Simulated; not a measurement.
For MoPt2 (Immm, No. 71), RPBE (PAW) gives:

```
Property                 Value
---------------  -------------
volume per atom  15.62 Å³/atom
cohesive energy   5.47 eV/atom
```

Q: What does r²SCAN+rVV10 (plane waves, PAW) give for the same quantities?

A: 
- equilibrium volume per atom: 14.97 Å³/atom (falls by 4.2 %)
- cohesive energy: 6.47 eV/atom (rises by 1.00 eV/atom)

Changes are worked out from the printed values.

Unless a cell is named, each level is at its own relaxed cell (RPBE 15.62, r²SCAN+rVV10 14.97 Å³/atom).

Levels without +SOC leave out spin–orbit coupling, which shifts energies and cells of such heavy elements.

The crystal itself was run without spin with RPBE, r²SCAN+rVV10; a magnetic state was not tried in these runs.

Caveats: the relaxation could not lower the start's symmetry, so the cell can be a saddle point above a distorted one (RPBE, r²SCAN+rVV10). The program's density-functional and Hartree–Fock values are scalar-relativistic unless marked +SOC, with PAW data made under PBE.

The program is a code for electronic structure.
